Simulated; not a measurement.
The reference is NbN in the rock salt structure (space group Fm-3m, No. 225; a = 4.412 Å; relaxed with 0.1 eV smearing). Axes: x, y, z lie along the cube axes.

Level of theory: DFT with r2SCAN, PAW potentials and a 500 eV plane-wave cutoff, no SOC.

A first run, uniaxial strain ε_yy = +1.13 %, gives secant values C11 ≈ 640 GPa and C12 ≈ 140 GPa from its stress. A second run applies 2 GPa uniaxial tension along x.

Problem. What does linear elasticity predict for Young's modulus in the second run, and what does the run give?

Solution. Linear elasticity: (C11 − C12)(C11 + 2 C12)/(C11 + C12) = 590 GPa. The run gives 620 GPa; any difference comes from nonlinear terms at these strains and numerical noise.

Only the symmetry that the load breaks is released, and stability is untested.
